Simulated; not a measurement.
CO on the 1x1 (110) surface of rutile TiO2 (cut with top plane O), one in a 2x1 cell, started at the site 'over Ti at depth 1.1 Å'

Host crystal: rutile TiO2, with a band gap (PBE, scalar-relativistic without spin-orbit coupling).

These are HSE06, at the PBE geometry (plane waves to 420 eV, PAW) values and carry that method's errors.

Slab: 50 atoms, 12.7 Å thick at the start under the adsorbate; k 3x3x1, smearing 0.01 eV, dipole-corrected; single point; on the structure that PBE left under its start's symmetry; no spin, no spin-orbit, no U, no dispersion correction. At the end no host atom lies within bonding distance: the CO hangs unbound, C down, over a six-fold Ti between two bridging O atoms. CO's usual binding site on this face is the five-fold Ti, so the adsorption energy below isn't that of bound CO. In PBE this state lies 0.05 eV over the lowest of the starts that converged ('over O at depth 1.2 Å').

The adsorption energy against CO(g) at the same level is 0.005 eV and the change of the step from the bottom to the top vacuum level, against the clean slab is -0.057 eV. The height of the binding atom over the mean of the host atoms within 0.3 Å of the top one comes out as 3.915 Å. The nearest host atoms of the binding atom is O at 4.19 Å, O at 4.19 Å, Ti at 4.98 Å.

A negative adsorption energy means that the adsorbate is more stable on the surface than in its reference.
